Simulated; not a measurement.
**Migration barriers: Si-vacancy pair in bcc Nb, neutral cell**

Defect: Si-vacancy pair (Si on one host Nb site, one Nb site vacant) in bcc Nb, neutral cell. All values below come from PBE, PAW (plane waves to 420 eV).

Cell of 36 host sites held at the relaxed PBE lattice; a 2×2×3 k-point mesh shifted by half a step; Fermi-Dirac width 0.10 eV, spin-restricted; finite-size errors left in. No zero-point or tunnelling terms. Forms of the defect that were not tried may lie lower.

Barriers: single points on a 3×3×4 k-point mesh shifted by half a step at the bands' geometries.

```tsv
Route	Start site over the lowest site run (eV)	Hop (Å)	Forward barrier (eV)	Backward barrier (eV)	Neighbours at the start	Neighbours at the saddle	Saddle order	Forward, on the band's own sampling (eV)
direct exchange of Si with the vacancy (Si-vacancy distance between ideal sites 2.87 Å throughout)	0.00	2.60	0.58	0.58	Nb at 2.83, 3 Nb at 2.84, 2 Nb at 2.87, Nb at 2.94, Nb at 2.97, 2 Nb at 3.08, 2 Nb at 3.37 Å	2 Nb at 2.71, 4 Nb at 2.73, 2 Nb at 3.51, 2 Nb at 3.53 Å	not checked, on a symmetry element	0.58
```

Paths come from nudged elastic bands with a climbing image.  A band can be held on a symmetry element, so unchecked saddle points there may be too high.
